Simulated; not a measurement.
**Al2CdS4, response to strain**

Consider Al$_{2}$CdS$_{4}$ (space group I-4, No. 82; a = 5.521 Å, c = 10.154 Å). Axes: x, y, z lie along a, b, c of the conventional cell.

Strains are applied to the cell and any free atomic positions relax.

Computed with an electronic-structure code, PBEsol, PAW, cutoff 420 eV, no spin-orbit coupling.

Notes on the quantities. energy relative to the base: free energy F.

```json
[
 {"variant": "base", "gap character": "–", "largest internal atomic displacement": "–", "energy relative to the base": "0 meV/atom", "volume per atom": "22.11 Å³", "band gap": "2.82 eV"},
 {"variant": "uniaxial strain ε_xx = −3.00 %", "gap character": "direct at Γ", "largest internal atomic displacement": "0.041 Å", "energy relative to the base": "+3.8 meV/atom", "volume per atom": "21.45 Å³", "band gap": "2.89 eV"},
 {"variant": "uniaxial strain ε_xx = −2.25 %", "gap character": "direct at Γ", "largest internal atomic displacement": "0.031 Å", "energy relative to the base": "+2.1 meV/atom", "volume per atom": "21.61 Å³", "band gap": "2.89 eV"},
 {"variant": "uniaxial strain ε_xx = −1.50 %", "gap character": "direct at Γ", "largest internal atomic displacement": "0.021 Å", "energy relative to the base": "+0.9 meV/atom", "volume per atom": "21.78 Å³", "band gap": "2.88 eV"},
 {"variant": "uniaxial strain ε_xx = −0.75 %", "gap character": "indirect, k = (1/3, -1/3, -0.222) in the run's primitive reciprocal basis → Γ", "largest internal atomic displacement": "0.010 Å", "energy relative to the base": "+0.2 meV/atom", "volume per atom": "21.94 Å³", "band gap": "2.85 eV"}
]
```

No phonon test of stability was made. k-point labels follow each cell's own Brillouin zone.
